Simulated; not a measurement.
Start of a relaxation of Ag-slab on Co-slab (a run towards one local minimum of the spacing) (layers strained to one cell; started ferromagnetic):

```yaml
crystal:
  lattice:
    - [4.89044, 0.00000, 0.00000]
    - [-2.44522, 4.23524, 0.00000]
    - [0.00000, 0.00000, 33.33000]
  atoms:
    - { symbol: Co, position: [0.16667, 0.33333, 0.27003], spin: 1.7 }
    - { symbol: Co, position: [0.16667, 0.83333, 0.27003], spin: 1.7 }
    - { symbol: Co, position: [0.66667, 0.33333, 0.27003], spin: 1.7 }
    - { symbol: Co, position: [0.66667, 0.83333, 0.27003], spin: 1.7 }
    - { symbol: Co, position: [0.33333, 0.16667, 0.32988], spin: 1.7 }
    - { symbol: Co, position: [0.33333, 0.66667, 0.32988], spin: 1.7 }
    - { symbol: Co, position: [0.83333, 0.16667, 0.32988], spin: 1.7 }
    - { symbol: Co, position: [0.83333, 0.66667, 0.32988], spin: 1.7 }
    - { symbol: Co, position: [0.16667, 0.33333, 0.38974], spin: 1.7 }
    - { symbol: Co, position: [0.16667, 0.83333, 0.38974], spin: 1.7 }
    - { symbol: Co, position: [0.66667, 0.33333, 0.38974], spin: 1.7 }
    - { symbol: Co, position: [0.66667, 0.83333, 0.38974], spin: 1.7 }
    - { symbol: Co, position: [0.33333, 0.16667, 0.44959], spin: 1.7 }
    - { symbol: Co, position: [0.33333, 0.66667, 0.44959], spin: 1.7 }
    - { symbol: Co, position: [0.83333, 0.16667, 0.44959], spin: 1.7 }
    - { symbol: Co, position: [0.83333, 0.66667, 0.44959], spin: 1.7 }
    - { symbol: Ag, position: [0.33333, 0.00000, 0.51848] }
    - { symbol: Ag, position: [0.66667, 0.66667, 0.51848] }
    - { symbol: Ag, position: [0.00000, 0.33333, 0.51848] }
    - { symbol: Ag, position: [0.66667, 0.33333, 0.58898] }
    - { symbol: Ag, position: [0.00000, 0.00000, 0.58898] }
    - { symbol: Ag, position: [0.33333, 0.66667, 0.58898] }
    - { symbol: Ag, position: [0.66667, 0.00000, 0.65948] }
    - { symbol: Ag, position: [0.00000, 0.66667, 0.65948] }
    - { symbol: Ag, position: [0.33333, 0.33333, 0.65948] }
    - { symbol: Ag, position: [0.33333, 0.00000, 0.72998] }
    - { symbol: Ag, position: [0.66667, 0.66667, 0.72998] }
    - { symbol: Ag, position: [0.00000, 0.33333, 0.72998] }
```

Method: PBE+D3(BJ) (plane waves to 420 eV, PAW). No spin–orbit coupling. Its k-point mesh 9×9×1, Fermi–Dirac width 0.05 eV. A dipole correction is on.

Held fixed: the whole cell; x and y of atoms 23, 24, 25, 26, 27, 28 are held; free forces relaxed under 0.012 eV/Å.

Question: What does it relax into, and how much energy is released?

Answer: The energy falls by 0.306 eV, and the end has space group P3, which the start had and the run cannot lower; the largest move of an atom within the cell is 0.180 Å (Ag27).

```yaml
crystal:
  lattice:
    - [4.89044, 0.00000, 0.00000]
    - [-2.44522, 4.23524, 0.00000]
    - [0.00000, 0.00000, 33.33000]
  atoms:
    - { symbol: Co, position: [0.16625, 0.33336, 0.26798], spin: 1.7 }
    - { symbol: Co, position: [0.16711, 0.83375, 0.26798], spin: 1.7 }
    - { symbol: Co, position: [0.66667, 0.33333, 0.26795], spin: 1.7 }
    - { symbol: Co, position: [0.66664, 0.83289, 0.26798], spin: 1.7 }
    - { symbol: Co, position: [0.33299, 0.16752, 0.32686], spin: 1.7 }
    - { symbol: Co, position: [0.33333, 0.66667, 0.32676], spin: 1.7 }
    - { symbol: Co, position: [0.83248, 0.16547, 0.32686], spin: 1.7 }
    - { symbol: Co, position: [0.83453, 0.66701, 0.32686], spin: 1.7 }
    - { symbol: Co, position: [0.16371, 0.33444, 0.38865], spin: 1.7 }
    - { symbol: Co, position: [0.17073, 0.83629, 0.38865], spin: 1.7 }
    - { symbol: Co, position: [0.66667, 0.33333, 0.38839], spin: 1.7 }
    - { symbol: Co, position: [0.66556, 0.82927, 0.38865], spin: 1.7 }
    - { symbol: Co, position: [0.33396, 0.18099, 0.44685], spin: 1.7 }
    - { symbol: Co, position: [0.33333, 0.66667, 0.44890], spin: 1.7 }
    - { symbol: Co, position: [0.81901, 0.15297, 0.44685], spin: 1.7 }
    - { symbol: Co, position: [0.84703, 0.66604, 0.44685], spin: 1.7 }
    - { symbol: Ag, position: [0.33346, 0.99571, 0.51903] }
    - { symbol: Ag, position: [0.66225, 0.66654, 0.51903] }
    - { symbol: Ag, position: [0.00429, 0.33775, 0.51903] }
    - { symbol: Ag, position: [0.66667, 0.33333, 0.59090] }
    - { symbol: Ag, position: [0.00000, 0.00000, 0.59089] }
    - { symbol: Ag, position: [0.33333, 0.66667, 0.59136] }
    - { symbol: Ag, position: [0.66667, 0.00000, 0.66277] }
    - { symbol: Ag, position: [0.00000, 0.66667, 0.66277] }
    - { symbol: Ag, position: [0.33333, 0.33333, 0.66277] }
    - { symbol: Ag, position: [0.33333, 0.00000, 0.73538] }
    - { symbol: Ag, position: [0.66667, 0.66667, 0.73538] }
    - { symbol: Ag, position: [0.00000, 0.33333, 0.73538] }
```
